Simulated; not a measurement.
Worked example: self-consistent single point of NiSi2 (P1, 3 atoms in the cell) in the unnamed code.

Level of theory: PBE, PAW files (plane waves; the unnamed code).

```xyz
3
Lattice="0.0000 2.7050 2.7050 2.7050 0.0000 2.7050 2.7050 2.7050 0.0000" Properties=species:S:1:pos:R:3 pbc="T T T"
Si     1.3771     1.3239     1.4144
Si     4.0584     4.0543     4.0093
Ni    -0.0255     0.0318    -0.0137
```

Reference input (self-consistent single point, DFT, PBE, plane waves, PAW files): kpoints.mp_grid.grid = 8 8 8; hamiltonian.xc = pbe; hamiltonian.pseudopotentials = {kind: paw} (an earlier, softer set of the program's PAW files); scf.occupations.method = gaussian; scf.occupations.width = 0.0147 Ry. This run's input differs from it in these lines:

Unnamed-code input:
```diff
@@ -10,3 +10,3 @@
 kpoints:
-  mp_grid: { grid: [8, 8, 8] }
+  mp_grid: { grid: [21, 21, 21] }
 hamiltonian:
```

Log, with long lists cut:

```
SCF iter   1: F=—  HF=-7113.245330 eV  |F-HF|=—  |Δ(HF+E_count)|=         —  Δρ=9.50e-2  dr2=4.36e0  ethr=3.10e-3  ⟨swp⟩=5.4  Hψ=401915  notcnv=0
all-band conjugate gradients solve this SCF's bands
preconditioner: auto → Kerker (q_TF=auto, 2.544 Å⁻¹)
SCF iter   2: F=—  HF=-7112.675224 eV  |F-HF|=—  |Δ(HF+E_count)|=   5.70e-1  Δρ=3.86e-2  dr2=1.05e0  ethr=3.10e-3  ⟨swp⟩=2.8  Hψ=159966  notcnv=0  defer=72
   [... lines left out ...]
SCF iter   6: F=—  HF=-7112.349364 eV  |F-HF|=—  |Δ(HF+E_count)|=   3.66e-4  Δρ=2.51e-3  dr2=2.44e-3  ethr=3.93e-5  ⟨swp⟩=1.0  Hψ=78696  notcnv=0  defer=31
SCF iter   7: F=—  HF=-7112.349281 eV  |F-HF|=—  |Δ(HF+E_count)|=   8.25e-5  Δρ=3.82e-4  dr2=6.25e-5  ethr=9.38e-6  ⟨swp⟩=1.1  Hψ=82285  notcnv=0  defer=31
SCF iter   8: F=—  HF=-7112.349290 eV  |F-HF|=—  |Δ(HF+E_count)|=   9.11e-6  Δρ=3.52e-5  dr2=5.05e-7  ethr=2.41e-7  ⟨swp⟩=2.3  Hψ=113216  notcnv=0  defer=31
SCF iter   9: F=-7112.349291 eV  HF=-7112.349291 eV  |F-HF|=6.83e-9  |Δ(HF+E_count)|=   3.97e-7  Δρ=6.79e-6  dr2=1.23e-8  ethr=3.85e-10  ⟨swp⟩=6.8  Hψ=425945  notcnv=0
SCF 1 converged in 9 iterations: F = -7112.349291 eV  dr2 = 1.23e-8
Free energy (F): -7112.349291 eV
Internal energy: -7112.331354 eV  (E = F + TS)
E sigma→0 (E₀):  -7112.340322 eV
Entropy (-TS):   -0.017936 eV (-5.979 meV/atom)
Fermi energy:    13.160614 eV
--- Forces (eV/Å), atoms counted from 1 ---
  atom   1  Si    -0.40756303     0.45049066    -0.78410769
  atom   2  Si    -0.09140587     0.12356469     0.53302587
  atom   3  Ni     0.49896379    -0.57405097     0.25107943
--- Stress (GPa, compression-positive) ---
        3.578499      -3.723339       1.054731
       -3.723339       3.531741      -1.041240
        1.054731      -1.041240       4.197552
  P = ⅓ Tr σ = 3.7693 GPa (37.693 kbar)
  The stress holds the Pulay correction. Without it, at fixed plane waves, as pw.x and ABINIT print it: P = 3.7337 GPa
```

The run converged in 9 iterations. Against the reference run the free energy hardly moves (within 1 meV/atom), the pressure hardly changes (3.73 to 3.77 GPa) and the largest force goes from 0.963 to 0.992 eV/Å.

The starting cell has typed, rounded lattice constants, without a prior relaxation at this level. Its atoms were displaced at random from the sites of space group no. 225. Spin polarisation is off. With a pressure of about 4 GPa the cell is away from its equilibrium volume at this level. The unnamed code's pressure includes its estimate of the finite-basis (Pulay) stress.

Cost on one core of a shared machine: roughly 4 min.
